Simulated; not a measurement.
We look at the energy of the reaction as written. Reaction: 2 cell B → cell A + 1/2 N2 (gas). A negative value means that the right-hand side lies lower.

Cell A: a cell of composition Ti48N47, 4.94 g/cm³, cell B doubled along a with one N vacancy at a grain boundary and with c tilted, with a, b and their angle held at those of TiN (rock salt, Fm-3m); metallic (partly filled levels) with PBE; spin state with PBE: no moments, k-point mesh 4×3×1.
```
CELL_PARAMETERS angstrom
      6.00621     0.00000     0.00000
      0.00000     7.35433     0.16005
      0.00000     0.47954    22.50439
ATOMIC_POSITIONS crystal
  Ti 0.00023 0.41912 0.10647
  N  0.25000 0.58904 0.14536
  Ti 0.25000 0.08448 0.14592
  N  0.99994 0.92868 0.10395
  Ti 0.25000 0.74659 0.07098
  Ti 0.25000 0.41259 0.22245
  N  0.99982 0.61075 0.03464
  N  0.99982 0.24746 0.18492
  Ti 0.99976 0.12210 0.03386
  Ti 0.00024 0.75601 0.18304
  N  0.25000 0.26367 0.06963
  N  0.25000 0.90956 0.22395
  Ti 0.00073 0.39859 0.33837
  N  0.25000 0.55461 0.38056
  Ti 0.25000 0.06270 0.37706
  N  0.99980 0.89381 0.33908
  Ti 0.25000 0.72570 0.30164
  Ti 0.25000 0.35650 0.44893
  N  0.00004 0.57370 0.26058
  N  0.00119 0.21979 0.41427
  Ti 0.00023 0.07121 0.26164
  Ti 0.00045 0.73641 0.41412
  N  0.25000 0.23665 0.29898
  N  0.25000 0.87459 0.44924
  Ti 0.25000 0.62381 0.60823
  N  0.00075 0.43763 0.64372
  Ti 0.99894 0.94319 0.64524
  N  0.25000 0.10963 0.60581
  Ti 0.99456 0.27990 0.57135
  Ti 0.99803 0.59312 0.72097
  N  0.25000 0.76651 0.68412
  Ti 0.25000 0.93606 0.53138
  Ti 0.25000 0.26696 0.68232
  N  0.00192 0.78207 0.56896
  N  0.99979 0.09647 0.72312
  Ti 0.25000 0.57674 0.83714
  N  0.99996 0.41140 0.87801
  Ti 0.99995 0.90981 0.87869
  N  0.25000 0.08134 0.83823
  Ti 0.00033 0.25498 0.80083
  Ti 0.00011 0.58534 0.94978
  N  0.25000 0.42402 0.75980
  N  0.25000 0.73513 0.91353
  Ti 0.25000 0.92220 0.76122
  Ti 0.25000 0.22678 0.91312
  N  0.99997 0.75108 0.79862
  N  0.00036 0.07348 0.95032
  Ti 0.49977 0.41912 0.10647
  N  0.75000 0.58907 0.14541
  Ti 0.75000 0.08405 0.14621
  N  0.50006 0.92868 0.10395
  Ti 0.75000 0.74652 0.07095
  Ti 0.75000 0.41235 0.22302
  N  0.50018 0.61075 0.03464
  N  0.50018 0.24746 0.18492
  Ti 0.50024 0.12210 0.03386
  Ti 0.49976 0.75601 0.18304
  N  0.75000 0.26344 0.06983
  N  0.75000 0.90937 0.22398
  Ti 0.49927 0.39859 0.33837
  N  0.75000 0.55456 0.38079
  Ti 0.75000 0.06717 0.37811
  N  0.50020 0.89381 0.33908
  Ti 0.75000 0.72796 0.30152
  Ti 0.75000 0.36341 0.45177
  N  0.49996 0.57370 0.26058
  N  0.49881 0.21979 0.41427
  Ti 0.49977 0.07121 0.26164
  Ti 0.49955 0.73641 0.41412
  N  0.75000 0.23535 0.29944
  N  0.75000 0.87255 0.44910
  Ti 0.75000 0.60274 0.60317
  N  0.49925 0.43763 0.64372
  Ti 0.50106 0.94319 0.64524
  N  0.75000 0.10838 0.60550
  Ti 0.50544 0.27990 0.57135
  Ti 0.50197 0.59312 0.72097
  N  0.75000 0.44449 0.53276
  N  0.75000 0.76872 0.68473
  Ti 0.75000 0.92755 0.53215
  Ti 0.75000 0.26572 0.68331
  N  0.49808 0.78207 0.56896
  N  0.50021 0.09647 0.72312
  Ti 0.75000 0.57802 0.83693
  N  0.50004 0.41140 0.87801
  Ti 0.50005 0.90981 0.87869
  N  0.75000 0.08163 0.83856
  Ti 0.49967 0.25498 0.80083
  Ti 0.49989 0.58534 0.94978
  N  0.75000 0.42253 0.75997
  N  0.75000 0.73537 0.91364
  Ti 0.75000 0.92586 0.76251
  Ti 0.75000 0.22702 0.91280
  N  0.50003 0.75108 0.79862
  N  0.49964 0.07348 0.95032
```

Cell B: a cell of composition Ti24N24, 4.95 g/cm³, two twinned rock-salt grains with two grain boundaries per cell, with a, b and their angle held at those of TiN (rock salt, Fm-3m); metallic (partly filled levels) with PBE; spin state with PBE: run without spin, k-point mesh 7×3×1.
```
CELL_PARAMETERS angstrom
      3.00310     0.00000     0.00000
      0.00000     7.35607     0.00000
      0.00000     0.00000    22.53490
ATOMIC_POSITIONS crystal
  Ti 0.00000 0.41399 0.10621
  N  0.50000 0.58418 0.14498
  Ti 0.50000 0.08046 0.14676
  N  0.00000 0.91884 0.10523
  Ti 0.50000 0.73603 0.07106
  Ti 0.50000 0.41720 0.22201
  N  0.00000 0.59315 0.03432
  N  0.00000 0.24974 0.18476
  Ti 0.00000 0.10158 0.03494
  Ti 0.00000 0.75459 0.18326
  N  0.50000 0.24745 0.06943
  N  0.50000 0.91539 0.22356
  Ti 0.00000 0.41950 0.33690
  N  0.50000 0.58113 0.37844
  Ti 0.50000 0.08598 0.37745
  N  0.00000 0.91580 0.33869
  Ti 0.50000 0.74540 0.30040
  Ti 0.50000 0.39838 0.44873
  N  0.00000 0.58458 0.26010
  N  0.00000 0.25252 0.41424
  Ti 0.00000 0.08277 0.26165
  Ti 0.00000 0.76394 0.41261
  N  0.50000 0.25023 0.29890
  N  0.50000 0.90681 0.44935
  Ti 0.50000 0.58601 0.60621
  N  0.00000 0.41582 0.64498
  Ti 0.00000 0.91954 0.64676
  N  0.50000 0.08116 0.60523
  Ti 0.00000 0.26397 0.57106
  Ti 0.00000 0.58280 0.72201
  N  0.50000 0.40685 0.53432
  N  0.50000 0.75026 0.68476
  Ti 0.50000 0.89842 0.53494
  Ti 0.50000 0.24541 0.68326
  N  0.00000 0.75255 0.56943
  N  0.00000 0.08461 0.72356
  Ti 0.50000 0.58050 0.83690
  N  0.00000 0.41887 0.87844
  Ti 0.00000 0.91402 0.87745
  N  0.50000 0.08420 0.83869
  Ti 0.00000 0.25460 0.80040
  Ti 0.00000 0.60162 0.94873
  N  0.50000 0.41542 0.76010
  N  0.50000 0.74748 0.91424
  Ti 0.50000 0.91723 0.76165
  Ti 0.50000 0.23606 0.91261
  N  0.00000 0.74977 0.79890
  N  0.00000 0.09319 0.94935
```

Reference: an isolated N2 molecule (singlet) in a box of 11 × 11 × 13 Å.

Plane-wave PAW calculations with the program, its default PAW set, cutoff 420 eV, 500 eV for r2SCAN. The structures are at rest with PBE, within the held lattices; other levels are single points on them. Neutral cells; Fermi-Dirac smearing of at most 0.05 eV in the solids, energies taken to zero width. The lattices are those relaxed with PBE or held as stated, so at other levels the solids can be strained, which adds to the spread. Larger cells are relaxed from a start prepared with the learned potential CHGNet, on a coarser mesh till forces fall under 0.03 eV/Å, which some starts already meet. A dispersion term (D3(BJ), or D4 for r2SCAN) was computed beside these levels and is taken off wherever the name lacks it. The PAW files were made for PBE and serve at the other functionals too. Space groups of crystals are read within 0.01 Å. No zero-point or thermal terms. The structures are the rest points that the relaxations reached, not proven lowest. No correction for cell size. The cells' k-point meshes differ in density, so the last digit is unsettled. Cell A has symmetry Pm within 0.02 Å and got no random move, so less symmetric positions, which may lie lower, weren't tried. Cell B has symmetry Pnma within 0.02 Å and got no random move, so less symmetric positions, which may lie lower, weren't tried.

### Question
Predict the value from r2SCAN.

### Answer
3.02 eV, for 2 cell B → cell A + 1/2 N2 (gas).

### Question
How does the value move with the functional?

### Answer
```tsv
Level	value (eV)	less r2SCAN
PBE	2.50	-0.52
```

The levels shown span 0.52 eV, from PBE (2.50) to r2SCAN (3.02).
